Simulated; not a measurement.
Data:

```xyz
6
Lattice="6.3912 0.0000 0.0000 0.0000 6.3912 0.0000 0.0000 0.0000 3.9371" Properties=species:S:1:pos:R:3 pbc="T T T"
Mg     0.0000     0.0000     0.0000
Mg     3.1956     3.1956     1.9686
Br     1.9418     1.9418     0.0000
Br     5.1374     1.2538     1.9686
Br     1.2538     5.1374     1.9686
Br     4.4494     4.4494     0.0000
```

No spin polarisation.

Level of theory: r2SCAN/PAW, no spin-orbit coupling. k-mesh 5×5×8 (Γ-centred); smearing 0.05 eV (Fermi–Dirac).

Task: What electron mass does the calculation give?

Result: 0.29 mₑ along c, 0.31 mₑ across (at Γ).

Task: What gap character does the calculation give?

Result: Direct at Γ.

Task: Estimate the band gap.

Result: 4.02 eV.

Task: What is the computed hole mass?

Result: 1.7 mₑ along c, 1.1 mₑ across (at Γ).

Effective masses come from finite differences of ±0.01 Å⁻¹. Stability against distortions was not tested. The cell was made from BeBr2 by this change: Be → Mg; the result is a hypothetical phase, not in the database extracts checked. MgBr2 changed shape or symmetry markedly on relaxing and may have left the parent's structure type. The relaxed cell is rutile-type, a three-dimensional network in which each Mg has six Br neighbours and each Br three Mg. No dispersion term is included.
